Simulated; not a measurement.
Registries of In-slab on WSe2 (WSe2 trigonal-prismatic (1H); layers strained to one cell); energies are over the lowest registry tried, which need not be among these:

A. parallel, no shift, started at 2.9 Å; facing In over the empty hollow, second In layer over W
B. parallel, shifted by (1/3,2/3), started at 2.9 Å; facing In over W, second In layer over Se
C. antiparallel, no shift, started at 2.9 Å; facing In over the empty hollow, second In layer over Se

Values marked by level come from PBE+D3(BJ) (plane waves to 420 eV, PAW); PBE (plane waves to 420 eV, PAW); r2SCAN (plane waves to 500 eV, PAW). Geometries and values that name no level are of the first. Scalar-relativistic, without spin–orbit coupling; with elements this heavy it can move edges by tenths of an eV. A dipole correction is on.

**Question.** Order them by energy over the lowest registry, lowest first.

**Answer.** C (0.0 meV/Å²), B (1.9 meV/Å²), A (2.4 meV/Å²)
